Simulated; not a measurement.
## A computed series for SnTe: response to strain

Base system: SnTe in the rock salt structure (space group Fm-3m, No. 225).

```
SnTe
1.0
    0.00000     3.20463     3.20463
    3.20463     0.00000     3.20463
    3.20463     3.20463     0.00000
Te Sn
1 1
Direct
  0.00000   0.00000   0.00000
  0.50000   0.50000   0.50000
```

Cartesian axes are those of the cell as printed.

Strains are applied to the cell and any free atomic positions relax; under biaxial strain the out-of-plane vector relaxes too.

The values are results of Kohn–Sham DFT with the PBE functional, run with PAW and 420 eV plane waves, no spin-orbit coupling, earlier PAW set, not measurements.

Notes on the quantities. pressure: mean of the normal stresses, compression positive; energy relative to the base: free energy F.

| change | band gap | pressure | energy relative to the base |
|---|---|---|---|
| base | 0.05 eV | 0.0 GPa | 0 meV/atom |
| biaxial strain −4.91 %, plane normal [001], relaxed out of plane | zero | 5.3 GPa | +70 meV/atom |
| biaxial strain −1.03 %, plane normal [001], relaxed out of plane | zero | 0.9 GPa | ? |
| biaxial strain −1.77 %, plane normal [110], relaxed out of plane | zero | 1.1 GPa | +5.7 meV/atom |
| biaxial strain +3.64 %, plane normal [110], relaxed out of plane | zero | ? | +21 meV/atom |
| biaxial strain +1.98 %, plane normal [111], relaxed out of plane | zero | -0.8 GPa | +5.0 meV/atom |
| isotropic strain +1.17 % | 0.14 eV | -1.30 GPa | ? |
| uniaxial strain ε_yy = +0.16 % | 0.06 eV | -0.06 GPa | 0.0 meV/atom |
| uniaxial strain ε_yy = +1.00 % | 0.07 eV | -0.38 GPa | +1.1 meV/atom |
| tensor shear ε_xz = −1.21 % | zero | 0.0 GPa | +1.0 meV/atom |

### Question
Some entries are withheld; estimate them.

### Answer

- biaxial strain −1.03 %, plane normal [001], relaxed out of plane, energy relative to the base: +2.7 meV/atom
- biaxial strain +3.64 %, plane normal [110], relaxed out of plane, pressure: -1.7 GPa
- isotropic strain +1.17 %, energy relative to the base: +4.9 meV/atom

A biaxial case was relaxed in a doubled cell and then solved in the primitive one. With Te present, leaving out spin-orbit coupling can change the band edges. No phonon test of stability was made. The final runs are not spin-polarised. Gaps under 0.05 eV, about the width of the smearing, are given as zero. A zero or small gap of SnTe can be the functional's error rather than a property of the material.
